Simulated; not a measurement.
Start from CdTe in the zinc blende structure (space group F-43m, No. 216; a = 6.4892 Å).

Structures relaxed with PBEsol (plane waves to 420 eV, PAW, no SOC).

Base:

Simulated powder pattern, Mo Kα, λ = 0.71073 Å (kinematic, ideal powder, no thermal factors, no anomalous dispersion; the 10 strongest lines at most, above 2 %, up to 2θ = 40°):

```tsv
2θ (°)	I/Imax (%)	hkl
10.89	100	(111)
17.82	86	(220)
20.93	55	(311)
25.31	16	(400)
27.62	24	(331)
31.12	33	(422)
33.06	18	(511)
36.09	10	(440)
37.81	17	(531)
```

Modification: every Cd is replaced by Zn; the structure is relaxed again.

After the change:

Simulated powder pattern, Mo Kα, λ = 0.71073 Å (kinematic, ideal powder, no thermal factors, no anomalous dispersion; the 10 strongest lines at most, above 2 %, up to 2θ = 40°):

```csv
2θ (°),d (Å),I/Imax (%),hkl
11.65,3.502,100,(111)
13.46,3.033,6.8,(200)
19.08,2.145,78,(220)
22.41,1.829,53,(311)
27.11,1.516,14,(400)
29.59,1.392,23,(331)
30.38,1.356,3.1,(420)
33.36,1.238,29,(422)
35.45,1.167,17,(511)
38.71,1.072,8.6,(440)
```

The indices refer to each structure's own conventional cell; one index is shown for lines that coincide.

No phonon test of stability was made.

The program is a quantum-chemistry and plane-wave code.
